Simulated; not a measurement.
Start of a relaxation of (Si,Ge) alloy cell GeSi (diamond start), prepared with a machine-learned potential:

```yaml
crystal:
  lattice:
    - [11.22936, 0.00035, -0.00073]
    - [0.00035, 11.22845, -0.00023]
    - [-0.00073, -0.00023, 11.22816]
  atoms:
    - { symbol: Si, position: [0.49838, 0.00444, 0.99988] }
    - { symbol: Si, position: [0.75298, 0.24958, 0.00311] }
    - { symbol: Ge, position: [0.75047, 0.00407, 0.24972] }
    - { symbol: Ge, position: [0.99643, 0.00262, 0.99752] }
    - { symbol: Si, position: [0.25342, 0.24990, 0.99844] }
    - { symbol: Si, position: [0.49908, 0.49626, 0.00237] }
    - { symbol: Ge, position: [0.75266, 0.74843, 0.99791] }
    - { symbol: Ge, position: [0.25024, 0.99804, 0.24774] }
    - { symbol: Ge, position: [0.50251, 0.25025, 0.24478] }
    - { symbol: Si, position: [0.75565, 0.49866, 0.24973] }
    - { symbol: Si, position: [0.50251, 0.99887, 0.50499] }
    - { symbol: Ge, position: [0.75349, 0.24933, 0.50079] }
    - { symbol: Ge, position: [0.75076, 0.00263, 0.75046] }
    - { symbol: Si, position: [0.99373, 0.49627, 0.99967] }
    - { symbol: Ge, position: [0.25160, 0.75277, 0.00154] }
    - { symbol: Si, position: [0.99375, 0.25175, 0.24959] }
    - { symbol: Ge, position: [0.25388, 0.49826, 0.24988] }
    - { symbol: Ge, position: [0.49719, 0.74963, 0.25084] }
    - { symbol: Si, position: [0.00098, 0.00485, 0.50155] }
    - { symbol: Ge, position: [0.24606, 0.24776, 0.50280] }
    - { symbol: Si, position: [0.50194, 0.50780, 0.49940] }
    - { symbol: Si, position: [0.75058, 0.74409, 0.50024] }
    - { symbol: Si, position: [0.24999, 0.00530, 0.74940] }
    - { symbol: Ge, position: [0.50050, 0.24519, 0.75209] }
    - { symbol: Ge, position: [0.75233, 0.50089, 0.74814] }
    - { symbol: Ge, position: [0.99491, 0.74875, 0.25254] }
    - { symbol: Si, position: [0.99363, 0.49952, 0.50058] }
    - { symbol: Si, position: [0.25330, 0.74880, 0.50052] }
    - { symbol: Si, position: [0.99690, 0.24899, 0.74910] }
    - { symbol: Ge, position: [0.24806, 0.50006, 0.75066] }
    - { symbol: Si, position: [0.50313, 0.74888, 0.74439] }
    - { symbol: Si, position: [0.99786, 0.74726, 0.75054] }
    - { symbol: Si, position: [0.62730, 0.12498, 0.11788] }
    - { symbol: Si, position: [0.87317, 0.37377, 0.12596] }
    - { symbol: Si, position: [0.87980, 0.12581, 0.37487] }
    - { symbol: Ge, position: [0.12381, 0.13156, 0.12523] }
    - { symbol: Si, position: [0.37509, 0.37309, 0.11964] }
    - { symbol: Ge, position: [0.62640, 0.61960, 0.12677] }
    - { symbol: Si, position: [0.87372, 0.87677, 0.12539] }
    - { symbol: Ge, position: [0.37871, 0.12290, 0.37695] }
    - { symbol: Ge, position: [0.62608, 0.37889, 0.37470] }
    - { symbol: Si, position: [0.87082, 0.62030, 0.37828] }
    - { symbol: Si, position: [0.62518, 0.12403, 0.62284] }
    - { symbol: Si, position: [0.87895, 0.37381, 0.62602] }
    - { symbol: Si, position: [0.87300, 0.13265, 0.87448] }
    - { symbol: Ge, position: [0.12187, 0.62121, 0.12288] }
    - { symbol: Si, position: [0.38002, 0.87882, 0.12260] }
    - { symbol: Ge, position: [0.11900, 0.37608, 0.37420] }
    - { symbol: Si, position: [0.37459, 0.62575, 0.37900] }
    - { symbol: Ge, position: [0.62715, 0.87448, 0.37900] }
    - { symbol: Si, position: [0.11996, 0.12325, 0.63035] }
    - { symbol: Ge, position: [0.37886, 0.37645, 0.62244] }
    - { symbol: Si, position: [0.62563, 0.62703, 0.62273] }
    - { symbol: Ge, position: [0.87588, 0.87365, 0.62157] }
    - { symbol: Si, position: [0.37130, 0.12259, 0.87769] }
    - { symbol: Ge, position: [0.62779, 0.37438, 0.87817] }
    - { symbol: Si, position: [0.87923, 0.62281, 0.87415] }
    - { symbol: Ge, position: [0.12426, 0.87432, 0.38020] }
    - { symbol: Ge, position: [0.12126, 0.62688, 0.62082] }
    - { symbol: Ge, position: [0.37396, 0.87567, 0.62718] }
    - { symbol: Ge, position: [0.12166, 0.37072, 0.87809] }
    - { symbol: Ge, position: [0.38120, 0.62592, 0.87476] }
    - { symbol: Ge, position: [0.62074, 0.87567, 0.87496] }
    - { symbol: Ge, position: [0.12470, 0.87626, 0.86929] }
```

Calculation: PBE (plane waves to 420 eV, PAW). No spin–orbit coupling. Its k-point mesh 2×2×2 shifted by 0.5, 0.5, 0.5, Fermi–Dirac width 0.01 eV.

Held fixed: nothing of the cell; free forces relaxed under 0.03 eV/Å.

Q: What does it relax into, and how much energy is released?

A: The energy falls by 0.108 eV, and the end has space group P1.

```yaml
crystal:
  lattice:
    - [11.20340, 0.00065, -0.00054]
    - [0.00065, 11.20330, -0.00072]
    - [-0.00054, -0.00072, 11.20282]
  atoms:
    - { symbol: Si, position: [0.49793, 0.00224, 0.00077] }
    - { symbol: Si, position: [0.75259, 0.24923, 0.00219] }
    - { symbol: Ge, position: [0.75175, 0.00261, 0.24859] }
    - { symbol: Ge, position: [0.99610, 0.00212, 0.99858] }
    - { symbol: Si, position: [0.25267, 0.25033, 0.99931] }
    - { symbol: Si, position: [0.49990, 0.49681, 0.00176] }
    - { symbol: Ge, position: [0.75304, 0.74906, 0.99942] }
    - { symbol: Ge, position: [0.25166, 0.99846, 0.24844] }
    - { symbol: Ge, position: [0.50179, 0.25096, 0.24482] }
    - { symbol: Si, position: [0.75446, 0.49891, 0.25016] }
    - { symbol: Si, position: [0.50300, 0.00055, 0.50310] }
    - { symbol: Ge, position: [0.75250, 0.24866, 0.50153] }
    - { symbol: Ge, position: [0.74972, 0.00368, 0.74975] }
    - { symbol: Si, position: [0.99560, 0.49741, 0.00002] }
    - { symbol: Ge, position: [0.25255, 0.75292, 0.00001] }
    - { symbol: Si, position: [0.99574, 0.25137, 0.24926] }
    - { symbol: Ge, position: [0.25309, 0.49856, 0.25036] }
    - { symbol: Ge, position: [0.49711, 0.75021, 0.25094] }
    - { symbol: Si, position: [0.00097, 0.00299, 0.50095] }
    - { symbol: Ge, position: [0.24624, 0.24762, 0.50221] }
    - { symbol: Si, position: [0.50115, 0.50548, 0.49963] }
    - { symbol: Si, position: [0.74991, 0.74573, 0.50000] }
    - { symbol: Si, position: [0.24908, 0.00342, 0.74985] }
    - { symbol: Ge, position: [0.50006, 0.24527, 0.75104] }
    - { symbol: Ge, position: [0.75223, 0.50184, 0.74805] }
    - { symbol: Ge, position: [0.99461, 0.74911, 0.25250] }
    - { symbol: Si, position: [0.99484, 0.49991, 0.49992] }
    - { symbol: Si, position: [0.25115, 0.74873, 0.49979] }
    - { symbol: Si, position: [0.99788, 0.24829, 0.74909] }
    - { symbol: Ge, position: [0.24872, 0.50023, 0.75040] }
    - { symbol: Si, position: [0.50260, 0.74893, 0.74725] }
    - { symbol: Si, position: [0.99902, 0.74828, 0.75042] }
    - { symbol: Si, position: [0.62636, 0.12507, 0.11996] }
    - { symbol: Si, position: [0.87379, 0.37429, 0.12557] }
    - { symbol: Si, position: [0.87915, 0.12562, 0.37467] }
    - { symbol: Ge, position: [0.12477, 0.12987, 0.12510] }
    - { symbol: Si, position: [0.37507, 0.37440, 0.12059] }
    - { symbol: Ge, position: [0.62601, 0.62018, 0.12640] }
    - { symbol: Si, position: [0.87432, 0.87562, 0.12507] }
    - { symbol: Ge, position: [0.37848, 0.12324, 0.37661] }
    - { symbol: Ge, position: [0.62650, 0.37945, 0.37469] }
    - { symbol: Si, position: [0.87111, 0.62167, 0.37724] }
    - { symbol: Si, position: [0.62448, 0.12367, 0.62351] }
    - { symbol: Si, position: [0.87839, 0.37435, 0.62559] }
    - { symbol: Si, position: [0.87343, 0.13023, 0.87440] }
    - { symbol: Ge, position: [0.12252, 0.62319, 0.12342] }
    - { symbol: Si, position: [0.37764, 0.87767, 0.12341] }
    - { symbol: Ge, position: [0.11922, 0.37504, 0.37490] }
    - { symbol: Si, position: [0.37432, 0.62555, 0.37839] }
    - { symbol: Ge, position: [0.62650, 0.87503, 0.37875] }
    - { symbol: Si, position: [0.12180, 0.12341, 0.62873] }
    - { symbol: Ge, position: [0.37745, 0.37680, 0.62299] }
    - { symbol: Si, position: [0.62474, 0.62710, 0.62314] }
    - { symbol: Ge, position: [0.87606, 0.87297, 0.62307] }
    - { symbol: Si, position: [0.37192, 0.12289, 0.87711] }
    - { symbol: Ge, position: [0.62685, 0.37367, 0.87859] }
    - { symbol: Si, position: [0.87907, 0.62440, 0.87444] }
    - { symbol: Ge, position: [0.12511, 0.87472, 0.37862] }
    - { symbol: Ge, position: [0.12175, 0.62622, 0.62212] }
    - { symbol: Ge, position: [0.37497, 0.87569, 0.62575] }
    - { symbol: Ge, position: [0.12210, 0.37154, 0.87672] }
    - { symbol: Ge, position: [0.38069, 0.62461, 0.87490] }
    - { symbol: Ge, position: [0.62156, 0.87574, 0.87495] }
    - { symbol: Ge, position: [0.12422, 0.87621, 0.87049] }
```
